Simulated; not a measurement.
Base system: Cu in the fcc (Cu type) structure (space group Fm-3m, No. 225; relaxed with 0.1 eV smearing).

```
Cu
1.0
    0.00000     1.75918     1.75918
    1.75918     0.00000     1.75918
    1.75918     1.75918     0.00000
Cu
1
Direct
  0.00000   0.00000   0.00000
```

Cartesian axes are those of the cell as printed.

Method: LDA (PAW; 420 eV plane waves; without spin-orbit coupling).

Before the change:

| Item | Result |
|---|---|
| Pressure | 0.0 GPa |
| Shortest interatomic distance | 2.488 Å |

The change: the cell is compressed by 2.00 % along z with no lateral relaxation; the atoms relax in the strained cell.

Q: Estimate the effect on the pressure.

A: The pressure (mean of the normal stresses, compression positive) goes from zero to 4.0 GPa.

Q: Estimate the effect on the energy relative to the base.

A: The energy goes up by 3.3 meV/atom.

Q: What happens to the shortest interatomic distance?

A: The shortest interatomic distance decreases by 0.025 Å (2.488 Å → 2.463 Å).

No phonon test of stability was made. All final runs are without spin polarisation.
